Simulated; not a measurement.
Start of a relaxation of bcc Mo (0 0 1) on tetragonal HfO2 (0 0 1), 2 Al on Hf sites of the substrate and one O taken out at each interface (film strained to the substrate, started from cuts of the bulks and a machine-learned relaxation; slabs Al4Hf16O46 and Mo30, which can lie off the formulas), prepared with a machine-learned potential:

```
CELL_PARAMETERS angstrom
      7.20873     0.00000     0.04831
      0.00000     7.20873    -0.07654
      1.97775    -1.18200    24.38283
ATOMIC_POSITIONS crystal
  Al 0.28168 0.26349 0.10691
  Hf 0.71466 0.26611 0.09330
  Hf 0.21696 0.76371 0.09358
  Al 0.68946 0.76258 0.09921
  Hf 0.95881 0.52631 0.18709
  Hf 0.47368 0.53925 0.20665
  Hf 0.97420 0.03514 0.20471
  Hf 0.45693 0.03201 0.19199
  O  0.46309 0.23336 0.05329
  O  0.92003 0.78909 0.06558
  O  0.50666 0.71656 0.05451
  O  0.90877 0.25614 0.15708
  O  0.46252 0.29657 0.15698
  O  0.99955 0.78599 0.16103
  O  0.41780 0.76069 0.16072
  O  0.17000 0.62776 0.01456
  O  0.76047 0.44492 0.02431
  O  0.22970 0.96860 0.03095
  O  0.88711 0.12523 0.03323
  O  0.17213 0.48531 0.11671
  O  0.71434 0.54888 0.13601
  O  0.21943 0.04905 0.13682
  O  0.65185 0.00262 0.12279
  Hf 0.19218 0.26586 0.31610
  Hf 0.67619 0.27072 0.30153
  Hf 0.17206 0.77190 0.29996
  Hf 0.68986 0.76542 0.31351
  Hf 0.90022 0.55143 0.41461
  Hf 0.40348 0.54529 0.42169
  Hf 0.89324 0.02425 0.41663
  Hf 0.39683 0.04731 0.41634
  O  0.95785 0.25088 0.27442
  O  0.43065 0.30617 0.26513
  O  0.92812 0.81495 0.26536
  O  0.45671 0.75524 0.27153
  O  0.98014 0.28090 0.39296
  O  0.42306 0.28777 0.37393
  O  0.92622 0.78425 0.36878
  O  0.48660 0.78519 0.38487
  O  0.18585 0.55136 0.23241
  O  0.72270 0.51408 0.24297
  O  0.21709 0.01391 0.24426
  O  0.68807 0.05444 0.23423
  O  0.19664 0.54174 0.34498
  O  0.71544 0.51170 0.34920
  O  0.21950 0.00996 0.34944
  O  0.70089 0.04383 0.34771
  Al 0.17602 0.32414 0.53913
  Hf 0.58637 0.30756 0.52413
  Hf 0.12157 0.80941 0.51984
  Al 0.61639 0.82139 0.52119
  O  0.34243 0.31417 0.48057
  O  0.83834 0.81003 0.47830
  O  0.40536 0.77312 0.48842
  O  0.77759 0.30851 0.58353
  O  0.35958 0.36285 0.58714
  O  0.88237 0.83574 0.58494
  O  0.26616 0.79451 0.59684
  O  0.13761 0.60458 0.45067
  O  0.65744 0.48305 0.45815
  O  0.13897 0.99894 0.45431
  O  0.64419 0.10432 0.45749
  O  0.04601 0.53187 0.54788
  O  0.61800 0.61363 0.56256
  O  0.13837 0.09285 0.55788
  O  0.53937 0.03859 0.55813
  Mo 0.71502 0.58840 0.71666
  Mo 0.95190 0.21019 0.71359
  Mo 0.32049 0.38357 0.71517
  Mo 0.49715 0.97544 0.71524
  Mo 0.11531 0.78577 0.71398
  Mo 0.65243 0.25941 0.66211
  Mo 0.82730 0.90820 0.66517
  Mo 0.31474 0.07262 0.62079
  Mo 0.42573 0.62712 0.64055
  Mo 0.84438 0.57077 0.61120
  Mo 0.67355 0.62161 0.84307
  Mo 0.87773 0.21349 0.84112
  Mo 0.27897 0.41650 0.83898
  Mo 0.48036 0.01378 0.84278
  Mo 0.07577 0.81686 0.84228
  Mo 0.60098 0.29585 0.77610
  Mo 0.79905 0.90639 0.77867
  Mo 0.19728 0.09834 0.77803
  Mo 0.39319 0.69640 0.77541
  Mo 0.99855 0.50819 0.77828
  Mo 0.62330 0.62346 0.97623
  Mo 0.85001 0.24946 0.96295
  Mo 0.24193 0.44683 0.95501
  Mo 0.43189 0.07678 0.97680
  Mo 0.01318 0.85834 0.99145
  Mo 0.56274 0.32830 0.90086
  Mo 0.75059 0.92522 0.90729
  Mo 0.16021 0.12198 0.90239
  Mo 0.35841 0.73749 0.90334
  Mo 0.95414 0.53715 0.90161
```

Method: PBE (plane waves to 420 eV, PAW). No spin–orbit coupling; the runs are not spin-polarised. Its k-point mesh 4×4×1, Fermi–Dirac width 0.05 eV.

Held fixed: cell quantities a, b, gamma; free forces relaxed under 0.04 eV/Å.

What does it relax into, and how much energy is released?

The energy falls by 5.549 eV, and the end has space group P1.

```
CELL_PARAMETERS angstrom
      7.20607     0.00312     0.20154
      0.00244     7.20586    -0.21717
      2.49662    -1.65941    24.11266
ATOMIC_POSITIONS crystal
  Al 0.27761 0.26869 0.10360
  Hf 0.71216 0.26780 0.09101
  Hf 0.22986 0.77550 0.09262
  Al 0.67199 0.76508 0.09508
  Hf 0.93792 0.55314 0.18486
  Hf 0.45467 0.55437 0.20492
  Hf 0.94873 0.04682 0.20170
  Hf 0.43623 0.05622 0.19276
  O  0.46238 0.21868 0.04849
  O  0.81972 0.78167 0.02953
  O  0.48923 0.70464 0.05229
  O  0.88849 0.27299 0.15759
  O  0.45510 0.30558 0.15391
  O  0.97048 0.80019 0.14761
  O  0.40360 0.77701 0.16102
  O  0.13378 0.63199 0.02439
  O  0.74939 0.43887 0.02458
  O  0.22228 0.97071 0.02902
  O  0.89891 0.12646 0.02981
  O  0.16682 0.49020 0.11650
  O  0.70031 0.56489 0.13459
  O  0.20626 0.06533 0.13736
  O  0.64852 0.00521 0.12147
  Hf 0.15357 0.25572 0.31670
  Hf 0.63672 0.27701 0.30254
  Hf 0.13025 0.77365 0.29748
  Hf 0.65380 0.76310 0.31452
  Hf 0.90816 0.56240 0.41198
  Hf 0.43270 0.55561 0.42937
  Hf 0.91225 0.02579 0.42019
  Hf 0.40371 0.06845 0.41863
  O  0.92129 0.24730 0.27619
  O  0.39835 0.30315 0.26364
  O  0.89523 0.80531 0.25706
  O  0.42055 0.75510 0.27521
  O  0.95658 0.28169 0.39410
  O  0.38376 0.30775 0.37788
  O  0.88909 0.80122 0.36530
  O  0.45536 0.78992 0.38943
  O  0.16584 0.55999 0.22758
  O  0.69164 0.51781 0.24476
  O  0.18512 0.01676 0.24442
  O  0.66377 0.05863 0.23269
  O  0.11610 0.53773 0.33843
  O  0.67566 0.51884 0.35542
  O  0.18015 0.00852 0.35336
  O  0.63182 0.04856 0.34598
  Al 0.15577 0.29555 0.55728
  Hf 0.58016 0.31052 0.53089
  Hf 0.12188 0.80569 0.51957
  Al 0.63326 0.83525 0.52999
  O  0.33940 0.30269 0.49512
  O  0.83735 0.80346 0.47444
  O  0.41487 0.77938 0.49845
  O  0.88485 0.27184 0.56619
  O  0.33197 0.33719 0.61025
  O  0.85766 0.82488 0.57358
  O  0.25659 0.78477 0.62905
  O  0.14718 0.60235 0.44887
  O  0.66823 0.47339 0.46238
  O  0.13749 0.01067 0.46105
  O  0.64490 0.10227 0.46076
  O  0.09271 0.54470 0.55764
  O  0.58467 0.61155 0.56463
  O  0.17906 0.04831 0.56841
  O  0.56841 0.06206 0.57241
  Mo 0.77103 0.56662 0.71112
  Mo 0.96193 0.17298 0.70968
  Mo 0.36404 0.36857 0.70558
  Mo 0.56946 0.96807 0.71077
  Mo 0.16695 0.78139 0.71274
  Mo 0.71092 0.23742 0.64477
  Mo 0.87917 0.85590 0.65562
  Mo 0.31703 0.06275 0.63865
  Mo 0.48800 0.64855 0.64983
  Mo 0.82918 0.54675 0.59223
  Mo 0.70704 0.61366 0.84109
  Mo 0.91012 0.21424 0.83843
  Mo 0.31047 0.41621 0.83640
  Mo 0.50825 0.01819 0.83984
  Mo 0.10653 0.81807 0.84183
  Mo 0.63554 0.29507 0.77444
  Mo 0.83609 0.89416 0.77857
  Mo 0.23607 0.09232 0.77378
  Mo 0.43939 0.69147 0.77560
  Mo 0.03875 0.49375 0.77294
  Mo 0.65995 0.64096 0.97460
  Mo 0.85347 0.25326 0.96454
  Mo 0.25624 0.48201 0.96293
  Mo 0.42168 0.06350 0.97258
  Mo 0.03453 0.86457 0.97897
  Mo 0.57713 0.33636 0.90357
  Mo 0.76730 0.93584 0.90719
  Mo 0.18374 0.13821 0.90507
  Mo 0.38069 0.73613 0.90496
  Mo 0.98481 0.53556 0.90188
```
